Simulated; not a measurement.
Surface energy of the (110) surface of fluorite-type NiSi2 in its 1x1 cell (cut with top plane Ni + 2 Si, bottom plane Ni + 2 Si), outermost plane spacing 1.93 Å in the ideal cut, worked from total energies, which count from the potentials' own zero.

The numbers are results of PBE (plane waves to 420 eV, PAW), not measurements.

Slab: 18 atoms, Ni6Si12, 9.6 Å thick at the start (thin: gaps and levels are the slab's own); k 10x7x1, smearing 0.1 eV, dipole-corrected; all atoms relaxed; held to the start's symmetry, so lower structures may exist; no spin (magnetic order not tried), no spin-orbit, no U.

| quantity | value |
|---|---|
| slab, Ni6Si12 | -42671.5877 eV |
| bulk cell, NiSi2, on the slab's in-plane mesh | -7112.4056 eV |
| area of one face | 20.966 Å² |

**Question.** What surface energy follows, as the mean over the slab's two faces?

**Answer.** the slab holds N = 6 bulk cells, so E(slab) − N·E(bulk) = 2.846 eV. Divided by 2A = 41.93 Å² this is 67.9 meV/Å², and with 1 eV/Å² = 16.02 J/m², γ = 1.09 J/m².
